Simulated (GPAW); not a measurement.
# Several settings converged on BiTeBr (P3m1, 3 atoms in the cell)

```
CELL_PARAMETERS angstrom
      4.29670     0.00000     0.00000
     -2.14835     3.72105     0.00000
      0.00000     0.00000     6.78735
ATOMIC_POSITIONS crystal
  Bi 0.00000 0.00000 0.00615
  Te 0.33333 0.66667 0.26093
  Br 0.66667 0.33333 0.73292
```

Base method: LDA (Perdew-Wang 92), GPAW PAW datasets LDA (gpaw-data 1.0.1) (plane waves; GPAW).

Base settings: mode = pw; ecut = 600 eV; xc = LDA; kpts = 3 3 2; mesh shift (steps) = 0 0 0; occupations.name = fermi-dirac; occupations.width = 0.01 eV; nbands = -6; convergence.bands = -4; symmetry.symmorphic = false.

The count of work is k-points × plane waves × bands × iterations; it is no time. Core times come from one kind of shared machine, to one figure; runs under 30 s give none.

**The force threshold of a relaxation**

On BiTeBr (P3m1, 3 atoms in the cell): one atom moved by 0.15 angstrom.

In this ladder: convergence.density = 1e-05 e/electron; optimizer = LBFGS.

The mesh stays at the base's, so the ladder's end is converged at best in this setting alone.

Only quantities that move along the ladder and can be compared are tabulated; the gap is left out on so coarse a mesh.

```csv
fmax,free energy less the last step's (meV/atom),largest force left (eV/Å),relaxation steps
0.2 eV/Å,2.91,0.1999,2
0.1 eV/Å,0.04,0.0388,4
0.05 eV/Å,0.04,0.0388,4
0.03 eV/Å,0.00,0.0038,5
0.02 eV/Å,0.00,0.0038,5
0.01 eV/Å,0.00,0.0038,5
0.005 eV/Å,0.00,0.0038,5
0.002 eV/Å,0.00,0.0010,6
0.001 eV/Å,0.00,0.0010,6
```

Coarsest fmax that holds the largest force left within 0.02 eV/Å of the last step, with all finer ones: 0.03 eV/Å; the step before is off by 0.038 eV/Å.

Coarsest fmax that holds the free energy within 0.05 meV/atom of the last step, with all finer ones: 0.1 eV/Å; the step before is off by 2.9 meV/atom.

**The size of the supercell around a displaced atom**

On BiTeBr (P3m1, 6 atoms in the cell), and larger cells.

Steps: 2 x 1 x 1 supercell, one Br atom moved by 0.02 angstrom along z; 2 x 2 x 1 supercell, one Br atom moved by 0.02 angstrom along z; 2 x 2 x 2 supercell, the same move. The k-meshes are 2 3 2, 2 2 2 and 2 2 1. They are thinned only roughly in proportion, so the sampling changes along with the size, and differences between steps mix the two effects.

Only quantities that move along the ladder and can be compared are tabulated.

| atoms | largest change of a force by the displacement (eV/Å) | count of work / last | core time / last (rough) |
|---|---|---|---|
| 6 | 0.0557 | 0.22 | 0.2 |
| 12 | 0.0508 | 0.49 | 0.4 |
| 24 | 0.0563 | 1.0 | 1 |

Smallest size that holds the largest change of a force by the displacement within 0.005 eV/Å: not settled: the last two steps still differ by 0.0055 eV/Å, over half the tolerance, so the ladder does not show it.

On the base run: the starting cell comes from a database of computed structures (which also holds hypothetical and non-ambient phases and stackings), without a prior relaxation at this level. Its lattice was rescaled by up to half a per cent.

Left out of this page: 1 run of the series unsound by tests on forces, stress, charge or solver warnings.
